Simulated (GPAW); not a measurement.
Short convergence ladders for the (001) slab of NaF (cut from a parent of space group no. 225; 8 atoms in the cell)

```
CELL_PARAMETERS angstrom
      3.28373     0.00000     0.00000
     -3.28373     3.28373     0.00000
      0.00000     0.00000    20.96580
ATOMIC_POSITIONS crystal
  F  0.00000 0.50000 0.44462
  F  0.00000 0.00000 0.33388
  F  0.00000 0.50000 0.66612
  F  0.00000 0.00000 0.55537
  Na 0.00000 0.00000 0.44462
  Na 0.00000 0.50000 0.33388
  Na 0.00000 0.00000 0.66612
  Na 0.00000 0.50000 0.55537
```

Base method: PBE, GPAW PAW datasets PBE (gpaw-data 1.0.1) (plane waves; GPAW).

Base settings: mode = pw; ecut = 900 eV; xc = PBE; kpts = 5 5 1; mesh shift (steps) = 0 0 0; occupations.name = fermi-dirac; occupations.width = 0.01 eV; nbands = -16; convergence.density = 1e-05 e/electron; convergence.energy = 1e-05 eV/electron.

The count of work is k-points × plane waves × bands × iterations; it is no time. Core times come from one kind of shared machine, to one figure; runs under 30 s give none.

**The vacuum**

In this ladder: nbands = -8; convergence.bands = -6.

The mesh stays at the base's, so the ladder's end is converged at best in this setting alone.

Only quantities that move along the ladder and can be compared are tabulated.

```csv
vacuum between outermost atoms (Å),free energy less the last step's (meV/atom),largest difference of a force vector from the last step's (eV/Å),gap on the mesh (eV),count of work / last,core time / last (rough)
3.0,-22.27,0.181,5.866,0.42,0.5
5.0,-0.75,0.007,5.244,0.59,0.6
7.0,0.01,0.001,5.324,0.77,0.8
10.0,-0.02,0.001,5.533,0.94,0.9
14.0,0.00,0.000,5.608,1.0,1
```

Smallest vacuum between outermost atoms (Å) that holds the forces within 0.005 eV/Å of the last step, with all finer ones: 7.0; the step before is off by 0.007 eV/Å.

Smallest vacuum between outermost atoms (Å) that holds the free energy within 1 meV/atom of the last step, with all finer ones: 5.0; the step before is off by 22 meV/atom.

Smallest vacuum between outermost atoms (Å) that holds the gap on the mesh within 0.05 eV: not settled: the last two steps still differ by 0.074 eV, over half the tolerance, so the ladder does not show it.

**The k-point mesh**

The 5 5 1 step is the base run, with nbands = -16. The others have nbands = -8 and convergence.bands = -6, so the extra bands raise the work of the 5 5 1 step against theirs.

Only quantities that move along the ladder and can be compared are tabulated.

```tsv
kpts	free energy less the last step's (meV/atom)	count of work / last	core time / last (rough)
3 3 1	1.12	0.20	0.5
4 4 1	0.01	0.44	0.6
5 5 1	0.01	0.50	0.8
8 8 1	0.00	1.0	1
```

Coarsest kpts that holds the free energy within 0.5 meV/atom of the last step, with all finer ones: 4 4 1, at 0.44 of the last step's count of work; the step before is off by 1.1 meV/atom.

**The plane-wave cutoff**

The 900 eV step is the base run, with nbands = -16. The others have nbands = -8 and convergence.bands = -6, so part of their saving in work comes from fewer bands, not from the cutoff.

The mesh stays at the base's, so the ladder's end is converged at best in this setting alone.

Only quantities that move along the ladder and can be compared are tabulated.

| ecut | free energy less the last step's (meV/atom) | largest difference of a force vector from the last step's (eV/Å) | count of work / last | core time / last (rough) |
|---|---|---|---|---|
| 450 eV | 205.11 | 0.054 | 0.30 | 0.3 |
| 630 eV | 38.73 | 0.007 | 0.58 | 0.6 |
| 765 eV | 24.11 | 0.001 | 0.64 | 0.6 |
| 900 eV | 0.00 | 0.000 | 1.0 | 1 |

Coarsest ecut that holds the free energy within 5 meV/atom: not settled: the last two steps still differ by 24 meV/atom, over half the tolerance, so the ladder does not show it.

Coarsest ecut that holds the forces within 0.005 eV/Å of the last step, with all finer ones: 765 eV; the step before is off by 0.007 eV/Å.

On the base run: the starting cell has typed, rounded lattice constants, without a prior relaxation at this level. The slab is cut from that crystal, and its faces are unrelaxed. Its lattice was rescaled by up to half a per cent. Spin polarisation is off, as suits a closed-shell ionic crystal with neutral (001) faces.
